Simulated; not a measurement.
System: P vacancy in NbP (I4_1md) (neutral cell). The step: a nearby P atom hops onto the vacant site; the atom moves 3.22 Å along (-0.48, 0.00, 0.24) of the unit cell; the moving atom starts with neighbours 2 Nb at 2.53, 2 Nb at 2.55, 2 Nb at 2.57; P at 3.28 Å and ends with 2 Nb at 2.53, Nb at 2.55, 2 Nb at 2.56, Nb at 2.59; 2 P at 3.28 Å. DFT values are from the program (plane-wave PAW, 420 eV unless said) in a cell of 48 host sites, spin-restricted, static, with no finite-size correction. Forms of the defect that were not tried may lie lower. For the PBE band: the program found a first-order saddle point.

```csv
Level,Forward barrier (eV),Cost of the band or of the saddle's single point
"CHGNet universal potential (has no charge state), its own band",0.83,-
"PBE, a 2×2×2 k-point mesh shifted by half a step, band relaxed",2.07,very roughly 50 core-minutes
"PBE, a 3×4×3 k-point mesh shifted by half a step, same geometries",1.92,roughly 2.7 core-minutes
"r2SCAN at 500 eV, a 2×2×2 k-point mesh shifted by half a step, same geometries",[?],roughly 110 core-seconds
```

**Question.** Complete the blanks.

**Answer.** 
- r2SCAN at 500 eV, a 2×2×2 k-point mesh shifted by half a step, same geometries, Forward barrier (eV): 2.25

The program is an electronic-structure code.
